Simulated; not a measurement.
Consider CsSnI₃ in the cubic perovskite structure (space group Pm-3m, No. 221; a = 6.1304 Å).

The change: full substitution Cs → Li, then cell and atoms are relaxed.

Levels (PAW): PBEsol (420 eV, no spin-orbit coupling); PBEsol+SOC (420 eV, noncollinear with spin-orbit coupling).

The geometry is relaxed with PBEsol.

| Property | Result |
|---|---|
| PBEsol gap character | absent |
| PBEsol band gap | zero |
| PBEsol pressure | 0.0 GPa |

Q: Predict the gap character, band gap, hole mass and pressure from PBEsol+SOC.

A: The gap character becomes indirect, R → R–M (17 % along) (PBEsol: absent); the band gap becomes 0.25 eV (PBEsol: zero); the hole mass amounts to 0.19 mₑ along k, 0.20 mₑ across (at R); the pressure remains 0.0 GPa.

Single points use the geometry relaxed with PBEsol. Differences between runs with and without spin-orbit coupling are approximate. Spin-orbit coupling, missing from the scalar runs, can matter with I. Masses are band curvatures over ±0.01 Å⁻¹ around the edge. Along k means along the line from Γ to the band edge. Whether these cells are dynamically stable was not tested. As relaxed here, LiSnI3 is a hypothetical phase, not in the database extracts checked. The runs without spin-orbit coupling are not spin-polarised. Many cubic perovskites are stable only at high temperature; tilts and polar distortions were not tested. A zero or small gap of LiSnI3 and CsSnI3 can be the functional's error rather than a property of the material.
